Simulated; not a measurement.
A user runs the program on the (110) slab of PbS (cut from a parent of space group no. 225; 16 atoms in the cell) and asks whether the run is sound. The aim is a self-consistent single point with DFT, PBE, plane waves, PAW files.

Cell that was meant: a = 6.0612 Å, b = 8.5718 Å, c = 16.3003 Å, α = 90.00°, β = 90.00°, γ = 90.00°.

Part of the input:

Input:
```yaml
    - { symbol: S, position: [0.50000000, 0.62500000, 0.69325700] }
    - { symbol: S, position: [0.50000000, 0.12500000, 0.69325700] }
    - { symbol: S, position: [0.00000000, 0.87500000, 0.56441900] }
    - { symbol: Pb, position: [0.57023500, 0.85758100, 0.57764500] }
kpoints:
  mp_grid: { grid: [3, 2, 1] }
hamiltonian:
```

Log, with long lists cut:

```
WARN basis.ecutwfc = 420 eV, the default
WARN dft: RAYON_NUM_THREADS=1 ignored (pool sized by the plan → 1); use --threads N
   [... lines left out ...]
Bands: 105, of which v1, the nominal top of the filled ones, is band 87 counted from 1 (86 counted from 0)
Symmetry: 1 space group operations
Space group: P1 (ITA 1), of the structure as read, at distance tolerance 9.5e-5 Å
k-points: 4 of 6 (time reversal used)
Initial density: superposition of atomic densities (neutral atoms: chi_scale 0, normalization atom)
Initial wavefunctions: pseudopotential atomic-orbital guess
Eigensolver: davidson
Functional: x = pbe(κ = 0.804, μ = 0.2195149727645171), c = pbe(β = 0.06672455060314922)
SCF iter   1: F=—  HF=-111964.259567 eV  |F-HF|=—  |Δ(HF+E_count)|=         —  Δρ=1.30e-1  dr2=2.08e2  ethr=3.10e-3  p=0.000 e·Å  D=9.58e-8 V/Å  ΔV_dip=-0.00 eV  dr2_dipole=1.22e0  V_vac-E_F(+/−)=7.01/7.01 eV  ⟨swp⟩=40.0  Hψ=7337  notcnv=0
all-band conjugate gradients solve this SCF's bands
efield: sawtooth ramp at fractional position 0.9500 (placed from the atoms, in the widest stretch of the axis that holds none …
   [... lines left out ...]
WARN: efield: at this solve's end the planar-averaged density reaches 2.26e-4 e/Å³ inside the ramp window [0.8887, 0.1113] (bound 1e-5 e/Å³) …
SCF 1 converged in 17 iterations: F = -111941.711804 eV  dr2 = 7.12e-8
Stability not checked (fill_not_monotonic)
Free energy (F): -111941.711804 eV
Internal energy: -111941.700400 eV  (E = F + TS)
E sigma→0 (E₀):  -111941.708953 eV
Entropy (-TS):   -0.011404 eV (-0.671 meV/atom)
Fermi energy:    3.167198 eV
Dipole field:    D = 0.009060 V/Å  (p = 0.042401 e·Å, saw-weighted, corrected)
Work function:   Φ+ = withheld (plateau slope 2.0e-2 eV/Å)   Φ− = withheld (plateau slope 2.0e-2 eV/Å)
   [... lines left out ...]
Levels:          The Fermi level and band energies are counted from a zero that moves with the ramp; work functions are not
   [... lines left out ...]
  atom  12  S      0.14585629     0.00805913     0.69086673
  atom  13  S     -0.00079199     0.03079294     0.85866570
  atom  14  S      0.06859629    -0.24789486     0.02053963
  atom  15  S      0.09005733     0.10175249    -0.27996298
  atom  16  S      1.42353684     0.03222625     0.91341990
  atom  17  Pb  8279.42616067 -2904.63053168  4194.01681879
```

Question: Is anything amiss in this input, and did it matter?

Answer: The run is not sound. The fault is one atom entered twice. Two nuclei at or near one point give a huge ion-ion repulsion and overlapping cores, and the electron count is too high as well. To fix it, remove the duplicate atom. The run converged in 17 iterations without an error; against the sound input the largest force goes from 1.114 to 9727 eV/Å and no clean gap remains on the mesh (levels overlap or are partly filled), against 1.32 eV before.

An input that runs soundly differs in these lines (not the only fix; some lines may just follow from the change or write a value another way):
```diff
-    - { symbol: Pb, position: [0.57023500, 0.85758100, 0.57764500] }
```

With that input, the run converged in 11 iterations: free energy E − TS (on the zero of these files) -102492.9127 eV; gap on the k-point mesh 1.32 eV; largest force (vector length) 1.114 eV/Å (DFT, PBE, plane waves, PAW files).

On the sound input: the starting cell has typed, rounded lattice constants, without a prior relaxation at this level. The slab is cut from that crystal, and its faces are unrelaxed. Its lattice was rescaled in the plane by a random factor within 2.5 % of one. Spin-orbit coupling is off. Spin polarisation is off, though cut faces can carry moments; a gap of a slab can lie between surface states. Forces in this geometry exceed 1 eV/Å.
